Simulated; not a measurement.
Input:

End structure of H on monolayer 1H MoS2, one in a 3x3 cell, started at the site 'top S':

```xyz
28
Lattice="9.5540 0.0000 0.0000 -4.7770 8.2740 0.0000 0.0000 0.0000 22.5000" Properties=species:S:1:pos:R:3 pbc="T T T"
Mo    -0.0069     1.8453    11.2586
Mo    -1.5978     4.5962    11.2528
Mo    -3.1847     7.3494    11.2587
Mo     3.1915     1.8453    11.2586
Mo     1.5923     4.5967    11.2500
Mo    -0.0023     7.3587    11.2502
Mo     6.3693     1.8477    11.2528
Mo     4.7825     4.5962    11.2528
Mo     3.1870     7.3587    11.2502
S      1.5923     0.9220    12.7673
S     -0.0028     3.6955    12.8207
S     -1.5804     6.4279    12.8208
S      4.7917     0.9167    12.8208
S      3.1874     3.6955    12.8207
S      1.5923     6.4379    12.8070
S      7.9469     0.9167    12.8208
S      6.3693     3.6800    12.8149
S      4.7650     6.4279    12.8208
S      1.5923     0.9220     9.6892
S     -0.0038     3.6757     9.6893
S     -1.5979     6.4369     9.6893
S      4.7752     0.9274     9.6893
S      3.1885     3.6757     9.6893
S      1.5923     6.4381     9.6900
S      7.9634     0.9274     9.6893
S      6.3693     3.6800     9.6900
S      4.7825     6.4369     9.6893
H      1.5923     0.9208    14.1667
```

Model: 28-atom slab, 2x2x1 mesh, Fermi-Dirac 0.01 eV, dipole correction, single point; on the structure that PBE left under its start's symmetry; spin-polarised, ending with about 1.0 μB a cell, a value that depends on the mesh; orders that need a larger cell were not tried, no spin-orbit, no U, no dispersion correction. The slab shows no gap on its mesh. The program's check for a lower electronic state was not made.

A negative adsorption energy means that the adsorbate is more stable on the surface than in its reference.

Problem. Give the adsorption energy against ½ H2(g) at the same level at the level r2SCAN, at the PBE geometry and the start's symmetry.

Solution. 1.92 eV

Problem. Give the change of the step from the bottom to the top vacuum level, against the clean slab at the level r2SCAN, at the PBE geometry and the start's symmetry.

Solution. -0.49 eV
